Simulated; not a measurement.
Take AlN in the wurtzite structure (space group P6_3mc, No. 186; a = 3.114 Å, c = 4.984 Å) as the base.

The change: every Al is replaced by Na; the structure is relaxed again. The resulting NaN is a hypothetical crystal. It leaves the wurtzite structure for a flattened one with five N around each Na (space group P6_3/mmc, No. 194; a = 4.168 Å, c = 4.900 Å).

Levels (PAW): PBEsol (420 eV, no SOC); r2SCAN (500 eV, without spin-orbit coupling).

The geometry is relaxed with PBEsol.

```
Item                                Value
--------------------------  -------------
PBEsol largest site moment        1.71 μB
PBEsol pressure                   0.0 GPa
PBEsol magnetic state       ferromagnetic
```

Question: How does going to r2SCAN change the largest site moment, pressure and magnetic state?

Answer: The largest site moment grows only slightly, to 1.76 μB; the pressure goes from zero to 0.2 GPa; the magnetic state stays ferromagnetic.

The magnetic state is the one reached from the starting moments; lower states were not searched for. The other levels were not relaxed again; they use the same geometry. Swap products start from the parent's structure and symmetry; they can be hypothetical, and stability was not tested.
